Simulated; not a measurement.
Refining one setting for LiH (Fm-3m, 2 atoms in the cell)

```xyz
2
Lattice="0.0000 2.0492 2.0492 2.0492 0.0000 2.0492 2.0492 2.0492 0.0000" Properties=species:S:1:pos:R:3 pbc="T T T"
Li     0.0000     0.0000     0.0000
H      2.0492     2.0492     2.0492
```

Computed with HSE06, PAW files made with PBE (plane waves).

The starting cell comes from a database of computed structures (which also holds hypothetical and non-ambient phases and stackings), without a prior relaxation at this level. Its lattice was rescaled by a random factor within 2.5 % of one. The program's pressure includes its estimate of the finite-basis (Pulay) stress. The gap of LiH lies at the zone-boundary point X, which the even meshes hold and the odd ones miss, so the odd meshes, the finest one included, give too large a gap.

Held fixed: basis.ecutwfc = 420 eV; hamiltonian.xc = hse06; hamiltonian.pseudopotentials = {kind: paw} (the program's default PAW files); scf.occupations.method = fixed.

ΔF is the free energy per atom less that of the last row (11 11 11).

```tsv
kpoints.mp_grid.grid	ΔF (meV/atom)	pressure (GPa)	gap on the mesh (eV)	k-points
5 5 5	-0.28	-2.68	5.019	10
6 6 6	0.31	-2.66	4.008	16
8 8 8	0.02	-2.67	4.007	29
9 9 9	0.00	-2.68	4.299	35
11 11 11	0.00	-2.68	4.200	56
```

Energy within 1 meV/atom of the last row: from kpoints.mp_grid.grid = 5 5 5 on, the coarsest one.

Pressure within 1 GPa of the last row: from kpoints.mp_grid.grid = 5 5 5 on, the coarsest one. The value it settles on is -2.7 GPa at this level of theory and with the other settings as held.

Gaps are taken between levels on the mesh.

Keys are those of the program.
